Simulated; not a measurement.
wurtzite AlN, (11-20) cell, strained to SiC (held in plane at the lattice of SiC): strain -1.22 and +1.12 % in plane, +0.15 % along the normal after relaxing.

```
CELL_PARAMETERS angstrom
      5.35535     0.00000     0.00000
      0.00000     5.07423     0.00000
      0.00000     0.00000     3.13483
ATOMIC_POSITIONS crystal
  Al 0.00038 0.99865 0.00000
  N  0.00135 0.37735 0.00000
  Al 0.66629 0.49865 0.00000
  N  0.66532 0.87735 0.00000
  Al 0.50038 0.99865 0.50000
  N  0.50135 0.37735 0.50000
  Al 0.16629 0.49865 0.50000
  N  0.16532 0.87735 0.50000
```

Levels used, each named beside its values: PBE (plane waves to 420 eV, PAW); r2SCAN (plane waves to 500 eV, PAW); PBE with spin-orbit coupling (plane waves to 420 eV, PAW); HSE06 (plane waves to 420 eV, PAW); HSE06 with spin-orbit coupling (plane waves to 420 eV, PAW). Geometries and values that name no level are of the first. Values not marked SOC have no spin–orbit coupling; PBE gaps are too small against experiment. Its k-point mesh 6×6×10, Fermi–Dirac width 0.01 eV. HSE06 ran on meshes of its own (4×4×6, 3×4×5); its edges and gaps are taken over the mesh and over extra points off it, mostly where PBE has its edges.

All levels ran on one geometry.

| level | mesh | gap (eV) | valence edge over the mean potential (eV) | conduction edge (eV) |
|---|---|---|---|---|
| PBE | 6×6×10 | 4.10 | 3.55 | 7.65 |
| r2SCAN | 6×6×10 | 4.75 | 3.29 | 8.03 |
| HSE06 | 4×4×6 | 5.45 | 2.63 | 8.08 |
| PBE+SOC | 6×6×10 | 4.10 | 3.55 | 7.65 |
| HSE06+SOC | 3×4×5 | 5.45 | 2.63 | 8.08 |
